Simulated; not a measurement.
# One structure in several materials: (100) film, 7 layers, bare

The numbers are results of PBE (plane waves to 420 eV, PAW), not measurements.

Model cells with vacuum, each cut from its own PBE crystal and relaxed in the symmetry of the start; in-plane lattice held, smallest surface cell. Spin was allowed only where a name says so.

No spin-orbit coupling.

```tsv
material	gap (eV)
NaCl (rock salt)	4.98
LiCl (rock salt)	5.89
KBr (rock salt)	[?]
MgO (rock salt)	[?]
LiH (rock salt)	2.39
KCl (rock salt)	4.94
SrO (rock salt)	2.49
NaF (rock salt)	5.68
PbS (rock salt)	0.75
```

**Question.** What belongs in the gaps?

**Answer.** 
- KBr (rock salt), gap (eV): 4.32
- MgO (rock salt), gap (eV): 3.63
